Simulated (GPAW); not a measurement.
A self-consistent single point of a (100) slab of InP (cut from a parent of space group no. 216; 8 atoms in the cell) with GPAW.

Level of theory: LDA (Perdew-Wang 92), LCAO dzp, GPAW PAW datasets LDA (gpaw-data 1.0.1) run with GPAW 25.7.0.

The change in words: vacuum of 6 angstrom (first run: 12 Å). Reference geometry:
```xyz
8
Lattice="4.1747 0.0000 0.0000 -4.1747 4.1747 0.0000 0.0000 0.0000 22.3319" Properties=species:S:1:pos:R:3 pbc="T T F"
In     0.0000     0.0000    10.4280
In     2.0874     2.0874     7.4760
In     0.0000     0.0000    16.3319
In     2.0874     2.0874    13.3799
P      2.0874     0.0000     6.0000
P      0.0000     2.0874     8.9520
P      2.0874     0.0000    11.9040
P      0.0000     2.0874    14.8559
```

Reference input (self-consistent single point, DFT LDA (Perdew-Wang 92), LCAO dzp, GPAW PAW datasets LDA (gpaw-data 1.0.1)): mode = lcao; h = 0.18 Å; basis = dzp; xc = LDA; kpts = 5 5 1; mesh shift (steps) = 0 0 0; occupations.name = methfessel-paxton; occupations.width = 0.272 eV; occupations.order = 1; convergence.forces = 0.001 eV/Å; symmetry.symmorphic = false; symmetry.tolerance = 0.0005. This run's input differs from it in these lines:

```diff
@@ -6,11 +6,11 @@
                     [-4.174723, 4.174723, 0.000000],
-                    [0.000000, 0.000000, 22.331900]],
-              positions=[[0.000000, 0.000000, 10.427992],
-                         [2.087362, 2.087362, 7.476005],
-                         [0.000000, 0.000000, 16.331899],
-                         [2.087362, 2.087362, 13.379890],
-                         [2.087362, 0.000000, 6.000001],
-                         [0.000000, 2.087362, 8.952010],
-                         [2.087362, 0.000000, 11.903997],
-                         [0.000000, 2.087362, 14.855895]],
+                    [0.000000, 0.000000, 16.331898]],
+              positions=[[0.000000, 0.000000, 7.427992],
+                         [-2.087362, 2.087362, 4.476002],
+                         [0.000000, 0.000000, 13.331892],
+                         [-2.087362, 2.087362, 10.379885],
+                         [2.087362, 0.000000, 3.000006],
+                         [0.000000, 2.087362, 5.952013],
+                         [2.087362, 0.000000, 8.904004],
+                         [0.000000, 2.087362, 11.855896]],
               pbc=(True, True, False))
```

Output, abridged:

```
     iter     time        total  log10-change:
                         energy   eigst   dens  force
iter:   1 --:--:--   -35.201279        c
iter:   2 --:--:--   -39.949177        c -1.15
iter:   3 --:--:--   -34.038900        c -1.10
iter:   4 --:--:--   -33.695375        c -1.26
iter:   5 --:--:--   -33.733368        c -1.34
iter:   6 --:--:--   -33.636214        c -1.33
iter:   7 --:--:--   -33.702203        c -1.36
iter:   8 --:--:--   -33.480692        c -1.44
iter:   9 --:--:--   -33.312568        c -1.59
iter:  10 --:--:--   -33.268637        c -1.82
iter:  11 --:--:--   -33.254574        c -1.88
   [... lines left out ...]
iter:  15 --:--:--   -33.216701c       c -2.61
iter:  16 --:--:--   -33.217415c       c -2.74
   [... 6 lines left out ...]
iter:  23 --:--:--   -33.216351c       c -3.36
iter:  24 --:--:--   -33.216305c       c -3.43
iter:  25 --:--:--   -33.216267c       c -3.67
iter:  26 --:--:--   -33.216240c       c -3.98
iter:  27 --:--:--   -33.216242c       c -4.30c
iter:  28 --:--:--   -33.216211c       c -4.30c -1.63
iter:  29 --:--:--   -33.216233c       c -4.07c -1.64
iter:  30 --:--:--   -33.216217c       c -4.43c -2.16
iter:  31 --:--:--   -33.216215c       c -4.71c -2.73
iter:  32 --:--:--   -33.216215c       c -4.70c -3.11c
Converged after 32 iterations.

Dipole moment: (0.023700, -5.021903, 0.144035) |e|*Ang

Energy contributions relative to reference atoms: (reference = -676427.584916)

Kinetic:        +33.815522
Potential:      -30.657774
External:        +0.000000
XC:             -37.015963
Entropy (-ST):   -0.009342
Local:           +0.648228
SIC:             +0.000000
--------------------------
Free energy:    -33.219329
Extrapolated:   -33.216215

Dipole-layer corrected work functions: 6.126075, 4.630570 eV

Showing only first 2 kpts
 Kpt  Band  Eigenvalues  Occupancy
  0    34     -5.42278    1.27257
  0    35     -5.11464   -0.04331
  0    36     -4.60994   -0.00048
  0    37     -3.80223   -0.00000

  1    34     -5.62648    2.02695
  1    35     -5.41395    1.21960
  1    36     -4.55018   -0.00015
  1    37     -3.53357   -0.00000

Fermi level: -5.37832

No gap
No difference between direct/indirect transitions
Energy (eV): -33.216215

Forces in eV/Ang:
  0 In    0.00000    0.00000   -0.25577
  1 In    0.00000    0.00000   -0.38179
  2 In    0.00000    0.00000    0.33156
  3 In    0.00000    0.00000   -0.27752
  4 P     0.00000    0.00000    0.33724
  5 P     0.00000    0.00000    0.40821
  6 P     0.00000    0.00000    0.19019
  7 P     0.00000    0.00000   -0.36541
```

The run converged in 32 iterations. Against the reference run the free energy stays essentially unchanged (within 1 meV/atom) and the largest force goes from 0.423 to 0.408 eV/Å. The lower work function is more sensitive: it goes from 4.75 to 4.63 eV, so 6 Å of vacuum is too thin to converge it.

The starting cell comes from a database of computed structures (which also holds hypothetical and non-ambient phases and stackings), without a prior relaxation at this level. The slab is cut from that crystal, and its faces are unrelaxed. Spin polarisation is off, though cut faces can carry moments; the slab shows no gap. Values carry the incompleteness of an atom-centred basis.

Cost on one core of a shared machine: roughly 5 min.
